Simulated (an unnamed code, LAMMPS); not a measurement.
Σ41 (338) [1-10] symmetric tilt, annealed from start 1, in Si (diamond structure). Cell 35.03 × 15.47 × 26.83 Å, Si704, 704 atoms. Prepared with LAMMPS with modified Tersoff potential of Kumagai et al. (Si.tersoff.mod): 40 ps at 1250 K, cooling over 40 ps and minimisation with the cell free along the normal, at the potential's lattice parameter; then scaled to the PBE one. 

Basis: localised support functions (accuracy medium) on a full density matrix. k-points: zone centre alone; occupations: Fermi-Dirac, 0.020 eV; spin polarisation not allowed. Scalar-relativistic, no spin-orbit coupling.

The relaxation was stopped after a set number of steps, with force components up to 0.222 eV/Å left.

**Question.** Predict the energy, gap and bonding from PBE, support functions at accuracy medium on the grid of 420 eV (unnamed code).

**Answer.** 
energy over the perfect crystal(s), per atom: 88 meV/atom
boundary energy (mean of two; the reference samples k-space alike but not identically): 0.92 J/m²
electronic character of the cell: no gap resolved at this smearing
coordination (neighbours within 2.817 Å): 0.7 % 3-fold, 97.4 % 4-fold, 1.8 % 5-fold
Si-Si bonds, mean ± spread: 2.377 ± 0.049 Å
bond angles, mean ± spread: 109.2° ± 8.1°
pressure: 0.02 GPa
